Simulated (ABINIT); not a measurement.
## σyy against uniaxial strain in rock-salt MgSe (space group 225): C12 (ABINIT, PBEsol)

```yaml
crystal:
  lattice:
    - [0.00000, 2.72538, 2.72538]
    - [2.68450, 0.00000, 2.72538]
    - [2.68450, 2.72538, 0.00000]
  atoms:
    - { symbol: Mg, position: [0.00000, 0.00000, 0.00000] }
    - { symbol: Se, position: [0.50000, 0.50000, 0.50000] }
```

Level of theory: PBEsol, norm-conserving pseudopotentials (PseudoDojo nc-sr-04 PBEsol standard) (plane waves; ABINIT). Settings: pseudos = [Mg.upf, Se.upf]; ecut = 112 Ry; ixc = -116133; occopt = 3; tsmear = 0.00036749 Ha; ngkpt = 12 12 12; nshiftk = 1; shiftk = 0 0 0; potentials = PseudoDojo nc-sr-04 PBEsol standard; nband = 18; kptopt = 1; nstep = 100; tolvrs = 1e-11. The cell above is the first row's. The rows stretch one cube axis (x) by the strain ε and hold the other two. Stress is positive in tension. In all rows fractional positions and the k mesh are held.

```csv
ε (%),σyy (GPa)
-1.5,?
-1.0,-0.336
-0.5,-0.161
0.0,0.010
0.5,0.177
1.0,0.340
1.5,0.500
2.0,0.656
```

Q: Using a parabola, estimate the missing σyy at ε = -1.5 from the other rows, showing the fit.

A: Least squares gives σyy = 0.0098 + 0.33810·ε - 0.00752·ε². Residuals (row less fit): -0.0002, 0.0001, 0.0002, 0.0000, -0.0004, 0.0000, 0.0001; standard error 0.0002 (degrees of freedom: 4). The slope at ε = 0, 0.33810 GPa per cent, gives C12 ≈ 100 × 0.33810 = 34 GPa, for the static lattice. At the withheld row, σyy = 0.0098 + 0.33810 × (-1.5) - 0.00752 × (-1.5)² = -0.5143 GPa. The calculation gives -0.515 GPa, 0.0007 GPa below the prediction (0.1 % of the range of σyy in the table). The row lies outside the fitted rows, so this is an extrapolation.

Carrying the step between the two nearest rows on in a straight line would have given -0.511, off by 0.004; series whose last step already gives the withheld value aren't shown. The reference cell has the volume at which an earlier scan in this program and functional put its minimum by a fit. This is one of several polymorphs. The runs keep the symmetry of the cell, so they don't test it for distortions. The unstrained cell stands at a pressure of -0.01 GPa, and the constants belong to that pressure. By symmetry this strain leaves no force on the atoms; the largest in the rows is 0.000 eV/Å. Cutoffs and mesh are single choices, not tested for convergence of this quantity. Series with a scatter that would blur these digits, or in which a gap closes, are not shown. Strain series were run only where this level's volume lies within 10 % of a first guess from the measured size.
